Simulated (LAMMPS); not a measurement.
Simulation of Ge (diamond structure), 4096 atoms, at 1270 K and 0 GPa, heated as the crystal.

All values are model results, not measurements: classical MD, pair style tersoff, file SiCGe.tersoff (SiCGe.tersoff-Si(D)-Ge) (LAMMPS).

```csv
frequency (THz),spectral density (1/THz)
0.2430,0.0001
0.5660,0.0026
0.8900,0.0077
1.214,0.0154
1.537,0.0271
1.861,0.0358
2.184,0.0525
2.508,0.0742
2.832,0.1164
3.155,0.1449
3.479,0.1564
3.803,0.1584
4.126,0.1426
4.450,0.1159
4.773,0.0977
5.097,0.0643
5.421,0.0549
5.744,0.0764
6.068,0.0973
6.391,0.0890
6.715,0.0833
7.038,0.1008
7.362,0.0897
7.686,0.0811
8.009,0.1248
8.333,0.2938
8.657,0.3787
8.980,0.2295
9.304,0.0845
9.628,0.0267
9.951,0.0117
10.28,0.0073
10.60,0.0051
10.92,0.0040
11.25,0.0034
11.57,0.0030
11.89,0.0027
12.22,0.0024
12.54,0.0022
12.86,0.0020
13.19,0.0019
13.51,0.0017
13.83,0.0016
14.16,0.0016
14.48,0.0016
14.80,0.0016
15.13,0.0014
15.45,0.0014
15.78,0.0012
```

Read from the full data:
- state found: crystal; no diffusion seen in 30 ps (real germanium is liquid at this temperature; a short run started from the crystal doesn't show which phase is stable)
- mean frequency of the velocity spectrum: 6.3 THz
